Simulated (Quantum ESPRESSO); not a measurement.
Sensitivity of a calculation on ZrO2 (Pbca, 24 atoms in the cell) to its settings

```
CELL_PARAMETERS angstrom
      5.09813     0.00000     0.00000
      0.00000    10.09309     0.00000
      0.00000     0.00000     5.27144
ATOMIC_POSITIONS crystal
  Zr 0.75305 0.38445 0.96590
  Zr 0.24695 0.61555 0.03410
  Zr 0.74695 0.61555 0.46590
  Zr 0.25305 0.38445 0.53410
  Zr 0.25305 0.11555 0.03410
  Zr 0.74695 0.88445 0.96590
  Zr 0.24695 0.88445 0.53410
  Zr 0.75305 0.11555 0.46590
  O  0.62781 0.28992 0.62529
  O  0.37219 0.71008 0.37471
  O  0.87219 0.71008 0.12529
  O  0.12781 0.28992 0.87471
  O  0.12781 0.21008 0.37471
  O  0.87219 0.78992 0.62529
  O  0.37219 0.78992 0.87471
  O  0.62781 0.21008 0.12529
  O  0.99746 0.47759 0.26123
  O  0.00254 0.52241 0.73877
  O  0.50254 0.52241 0.76123
  O  0.49746 0.47759 0.23877
  O  0.49746 0.02241 0.73877
  O  0.50254 0.97759 0.26123
  O  0.00254 0.97759 0.23877
  O  0.99746 0.02241 0.76123
```

Base run A: LDA (PZ), GBRV 1.5 ultrasoft (LDA) pseudopotentials run with Quantum ESPRESSO 7.5, self-consistent single point.

Its settings: ecutwfc = 40 Ry; ecutrho = 320 Ry; occupations = smearing; smearing = gaussian; degauss = 0.0036749 Ry; potentials = {Zr: zr_lda_v1.uspp.F.UPF, O: o_lda_v1.2.uspp.F.UPF}; K_POINTS = automatic 3 2 3 0 0 0; conv_thr = 1e-10 Ry.

The starting cell comes from a database of computed structures (which also holds hypothetical and non-ambient phases and stackings), without a prior relaxation at this level. In the base run, with a pressure of about -9 GPa the cell is away from its equilibrium volume at this level.

ΔF is the free energy per atom less that of run A. A dash stands where there is no value to compare (another energy zero or no entropy term, no result, no spin, no clean gap, or a mesh too coarse for one). Total energies depend on the potentials, the functional and any Hubbard or dispersion term, so they are compared only between runs that share all of them.

Run A gave: pressure (GPa) -8.51; largest force (eV/Å) 0.101; gap on the mesh (eV) 3.698; k-points 8.

Runs:
- B: ecutwfc: 40 Ry → 85 Ry; ecutrho: 320 Ry → default; pseudopotentials: {Zr: zr_lda_v1.uspp.F.UPF, O: o_lda_v1.2.uspp.F.UPF} → {Zr: Zr.upf, O: O.upf} (PseudoDojo fully relativistic norm-conserving potentials made for PBE, here run with LDA and without spin–orbit coupling); input_dft: default → pz
- C: ecutwfc: 40 Ry → 46 Ry; ecutrho: 320 Ry → 368 Ry
- D: nbnd: default → 100
- E: pseudopotentials: {Zr: zr_lda_v1.uspp.F.UPF, O: o_lda_v1.2.uspp.F.UPF} → {Zr: zr_pbe_v1.uspp.F.UPF, O: o_pbe_v1.2.uspp.F.UPF}; input_dft: default → vdw-df2 [vdW-DF2]
- F: nosym: default → true
- G: conv_thr: 1e-10 Ry → 1e-11 Ry
- H: ecutwfc: 40 Ry → 55 Ry; ecutrho: 320 Ry → 385 Ry; pseudopotentials: {Zr: zr_lda_v1.uspp.F.UPF, O: o_lda_v1.2.uspp.F.UPF} → {Zr: Zr.pz-spn-kjpaw_psl.1.0.0.UPF, O: O.pz-n-kjpaw_psl.1.0.0.UPF}
- I: occupations: smearing → tetrahedra_lin; smearing: gaussian → default; degauss: 0.0036749 Ry → default

**Question.** What does run C change against A?

**Answer.** The free energy drops by 1.2 meV/atom, the pressure goes from -8.51 to -8.64 GPa, the largest force stays at 0.101 eV/Å and the gap on the mesh stays at 3.698 eV.

**Question.** What does run H change against A?

**Answer.** The pressure stays at -8.51 GPa, the largest force goes from 0.101 to 0.093 eV/Å and the gap on the mesh moves little (3.698 to 3.689 eV).

**Question.** What does run E change against A?

**Answer.** The pressure goes from -8.51 to 14.77 GPa, the largest force goes from 0.101 to 0.181 eV/Å and the gap on the mesh goes from 3.698 to 3.869 eV.

```tsv
run	ΔF (meV/atom)	pressure (GPa)	largest force (eV/Å)	gap on the mesh (eV)	k-points
A	0.00	-8.51	0.101	3.698	8
B	–	-7.23	0.093	3.669	8
C	-1.18	-8.64	0.101	3.698	8
D	0.00	-8.51	0.101	3.698	8
E	–	14.77	0.181	3.869	8
F	0.00	-8.51	0.101	3.698	10
G	0.00	-8.51	0.101	3.698	8
H	–	-8.51	0.093	3.689	8
I	0.00	-8.51	0.101	3.698	8
```
